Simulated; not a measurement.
Start of a relaxation of fcc Al (0 0 1) on 3C silicon carbide (0 0 1) (film strained to the substrate, faces as cut), prepared with a machine-learned potential:

```xyz
74
Lattice="6.1943 0.0000 -0.0004 0.0000 6.1943 0.0003 1.5471 0.7755 25.7766" Properties=species:S:1:pos:R:3 pbc="T T T"
C      6.1916     1.5403     2.1886
C      3.1083     1.5534     2.2597
C      6.1682     4.6331     2.2504
C      3.0756     4.6570     2.2685
C      6.1903     1.5507     6.6227
C      3.0971     1.5518     6.6186
C      6.1889     4.6459     6.6116
C      3.0963     4.6462     6.6065
C      1.5343     6.2029     4.4256
C      4.6486     6.1967     4.4227
C      1.5378     3.0957     4.4245
C      4.6484     3.0899     4.4234
C      6.2040     1.5105    10.9729
C      3.1249     1.5732    10.9701
C      6.1570     4.6231    11.0233
C      3.0649     4.6593    11.0095
C      1.5474     6.1875     8.7897
C      4.6422     6.1861     8.8136
C      1.5449     3.1069     8.7997
C      4.6435     3.1076     8.8134
Si     6.1879     6.2054     3.3449
Si     3.0910     6.2054     3.3722
Si     6.1885     3.0728     3.3457
Si     3.0941     3.0991     3.3738
Si     4.6144     1.4873     1.1070
Si     1.6002     1.7090     1.1812
Si     4.6022     4.5701     1.1971
Si     1.5120     4.7702     1.2239
Si     6.1811     6.1910     7.7053
Si     3.1044     6.1910     7.7026
Si     6.1855     3.1029     7.7088
Si     3.0993     3.1042     7.7072
Si     4.6460     1.5464     5.5285
Si     1.5444     1.5520     5.5324
Si     4.6458     4.6436     5.5169
Si     1.5419     4.6481     5.5220
Si     6.2583     6.1595    12.1011
Si     3.1199     6.2479    12.0452
Si     6.5635     3.0247    12.0065
Si     2.7130     3.1011    12.0107
Si     4.6639     1.5541     9.8779
Si     1.5614     1.5347     9.8416
Si     4.6224     4.6393     9.9085
Si     1.5146     4.6635     9.8733
Al     5.2291     3.9984    16.3701
Al     2.7462     5.2208    16.3261
Al     3.9588     1.4546    16.3011
Al     1.5011     2.7163    16.3454
Al     6.4293     6.4595    16.3382
Al     5.8135     2.1889    14.2448
Al     3.4127     3.3678    14.3394
Al     4.6288     5.8963    14.0699
Al     2.0320     0.8309    14.2171
Al     0.9031     4.5828    14.3093
Al     5.2189     3.9766    20.5419
Al     2.7356     5.2008    20.5785
Al     3.9673     1.4757    20.5555
Al     1.4914     2.7493    20.5806
Al     6.4572     6.4645    20.5519
Al     5.8184     2.1199    18.4410
Al     3.3569     3.3426    18.4427
Al     4.5886     5.8285    18.4618
Al     2.1039     0.8790    18.4598
Al     7.0947     4.5965    18.4558
Al     5.3299     3.9131    24.9360
Al     2.8009     5.1188    24.6284
Al     3.8793     1.4213    24.8083
Al     1.5517     2.7591    24.6797
Al     6.4103     6.6134    24.8804
Al     5.8226     2.1187    22.6788
Al     3.4104     3.3119    22.6363
Al     4.6279     5.8237    22.6927
Al     2.1048     0.8533    22.6747
Al     7.0310     4.6095    22.7057
```

The numbers are results of PBE (plane waves to 420 eV, PAW), not measurements. No spin–orbit coupling; the runs are not spin-polarised. Its k-point mesh 4×4×1, Fermi–Dirac width 0.05 eV.

Held fixed: cell quantities a, b, gamma; free forces relaxed under 0.04 eV/Å.

Question: What does it relax into, and how much energy is released?

Answer: The energy falls by 0.976 eV, and the end has space group P1.

```xyz
74
Lattice="6.1941 0.0000 0.0481 0.0000 6.1943 0.0010 1.7486 0.7784 25.8102" Properties=species:S:1:pos:R:3 pbc="T T T"
C      6.3064     1.3533     2.2972
C      3.2247     1.3776     2.2671
C      6.2909     4.4213     2.2962
C      3.2095     4.4474     2.2750
C      6.2664     1.3467     6.6714
C      3.1788     1.3430     6.6461
C      6.2697     4.4533     6.6718
C      3.1822     4.4500     6.6477
C      1.6441     5.9964     4.4245
C      4.7411     5.9964     4.4500
C      1.6443     2.8986     4.4641
C      4.7406     2.8988     4.4951
C      6.2660     1.3343    11.0462
C      3.1409     1.3473    11.0283
C      6.2400     4.4441    11.0395
C      3.1165     4.4633    11.0246
C      1.6112     5.9961     8.8002
C      4.7066     5.9948     8.8693
C      1.6115     2.8976     8.8071
C      4.7060     2.8961     8.8699
Si     6.2951     5.9889     3.3551
Si     3.2041     6.0056     3.3308
Si     6.2908     2.8907     3.4202
Si     3.2080     2.9077     3.3949
Si     4.7814     1.5798     1.1774
Si     1.6687     1.6959     1.2019
Si     4.7527     4.2280     1.1811
Si     1.6692     4.1127     1.2041
Si     6.2548     5.9972     7.7683
Si     3.1768     5.9942     7.7433
Si     6.2561     2.8995     7.7648
Si     3.1755     2.8959     7.7394
Si     4.7313     1.3408     5.5632
Si     1.6337     1.3418     5.5421
Si     4.7338     4.4571     5.5635
Si     1.6374     4.4560     5.5424
Si     6.4435     5.9782    12.1364
Si     2.9201     6.0035    12.1430
Si     6.5754     2.8959    12.0977
Si     2.7935     2.9003    12.0824
Si     4.7044     1.3455     9.9771
Si     1.6141     1.3423     9.8886
Si     4.6881     4.4479     9.9740
Si     1.5966     4.4543     9.8862
Al     5.3389     4.2908    16.3780
Al     2.8829     5.5127    16.4202
Al     4.1046     1.7645    16.3884
Al     1.6294     3.0261    16.4211
Al     6.5681     6.7304    16.4377
Al     5.9502     2.4040    14.4455
Al     3.4849     3.6504    14.3852
Al     4.7131     6.0975    14.1244
Al     2.2593     1.1844    14.4023
Al     1.0437     4.8901    14.3555
Al     5.3180     4.2668    20.5967
Al     2.8514     5.5113    20.5940
Al     4.0713     1.7844    20.5838
Al     1.6063     3.0386    20.5726
Al     6.5687     6.7458    20.6259
Al     5.9503     2.4268    18.5203
Al     3.4755     3.6330    18.4954
Al     4.7147     6.1278    18.5202
Al     2.2248     1.1659    18.5061
Al     7.1940     4.8866    18.5271
Al     5.2731     4.2667    24.7212
Al     2.8045     5.5259    24.6798
Al     4.0690     1.7866    24.7012
Al     1.5901     3.0566    24.6904
Al     6.5363     6.7565    25.0036
Al     5.9389     2.4051    22.6932
Al     3.4501     3.6580    22.6580
Al     4.7159     6.1360    22.7376
Al     2.1870     1.1774    22.7143
Al     7.1517     4.9094    22.7020
```
